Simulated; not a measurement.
A computed series for ZnF2: response to strain

Base system: ZnF₂ in the rutile structure (space group P4_2/mnm, No. 136; a = 4.717 Å, c = 3.129 Å). Axes: x, y, z lie along a, b, c of the conventional cell.

Strains are applied to the cell and any free atomic positions relax.

Level of theory: PBEsol (plane waves to 420 eV, PAW, no spin-orbit coupling).

Notes on the quantities. pressure: mean of the normal stresses, compression positive.

```json
[
 {"change": "base", "electron mass": "0.40 mₑ along c, 0.44 mₑ across (at Γ)", "band gap": "3.45 eV", "width of the top valence band": "1.21 eV", "pressure": "0.00 GPa", "volume per atom": "11.60 Å³"},
 {"change": "uniaxial strain ε_zz = −3.00 %", "electron mass": "0.41 mₑ along z, 0.45 mₑ across (at Γ)", "band gap": "3.52 eV", "width of the top valence band": "1.17 eV", "pressure": "4.14 GPa", "volume per atom": "11.26 Å³"},
 {"change": "uniaxial strain ε_zz = −2.40 %", "electron mass": "0.41 mₑ along z, 0.45 mₑ across (at Γ)", "band gap": "3.51 eV", "width of the top valence band": "1.18 eV", "pressure": "3.27 GPa", "volume per atom": "11.32 Å³"},
 {"change": "uniaxial strain ε_zz = −1.80 %", "electron mass": "0.40 mₑ along z, 0.45 mₑ across (at Γ)", "band gap": "3.50 eV", "width of the top valence band": "1.18 eV", "pressure": "2.42 GPa", "volume per atom": "11.39 Å³"},
 {"change": "uniaxial strain ε_zz = −1.20 %", "electron mass": "0.40 mₑ along z, 0.44 mₑ across (at Γ)", "band gap": "3.48 eV", "width of the top valence band": "1.19 eV", "pressure": "1.59 GPa", "volume per atom": "11.46 Å³"},
 {"change": "uniaxial strain ε_zz = −0.60 %", "electron mass": "0.40 mₑ along z, 0.44 mₑ across (at Γ)", "band gap": "[?]", "width of the top valence band": "1.20 eV", "pressure": "[?]", "volume per atom": "11.53 Å³"}
]
```

Fill in the withheld entries from the trend.


- uniaxial strain ε_zz = −0.60 %, band gap: 3.47 eV
- uniaxial strain ε_zz = −0.60 %, pressure: 0.79 GPa

Masses are band curvatures over ±0.01 Å⁻¹ around the edge. Whether these cells are dynamically stable was not tested.

The program is a first-principles code.
